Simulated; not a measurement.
CaO: point defects

Base system: a 16-atom supercell of CaO in the rock salt structure (space group Fm-3m, No. 225; a = 4.831 Å) at its relaxed geometry.

One neutral defect a cell, atoms relaxed at fixed cell.

Computed with PBE/PAW, scalar-relativistic without spin-orbit coupling.

```json
[
 {"case": "perfect supercell", "pressure": "0.0 GPa", "largest displacement of a host atom from its site in the perfect cell": "–"},
 {"case": "F on a O site (arrangement A)", "pressure": "0.5 GPa", "largest displacement of a host atom from its site in the perfect cell": "0.07 Å"},
 {"case": "S on a O site, symmetric start", "pressure": "8.8 GPa", "largest displacement of a host atom from its site in the perfect cell": "0.11 Å"},
 {"case": "F on a O site, symmetric start (arrangement B)", "pressure": "0.5 GPa", "largest displacement of a host atom from its site in the perfect cell": "0.06 Å"}
]
```

Other magnetic orders, which the real material may have, were not ruled out. The cell is small, so the values are those of an ordered compound at a high defect concentration; dilute-limit values will differ. A case with no gap was solved on a k-mesh chosen for an insulator, which is coarse for it. Defects with a symmetric start kept the site's symmetry and may sit on a saddle; the others started slightly shaken. Starting moments died away, wholly or in part, for F on a O site and S on a O site; another magnetic solution may exist.
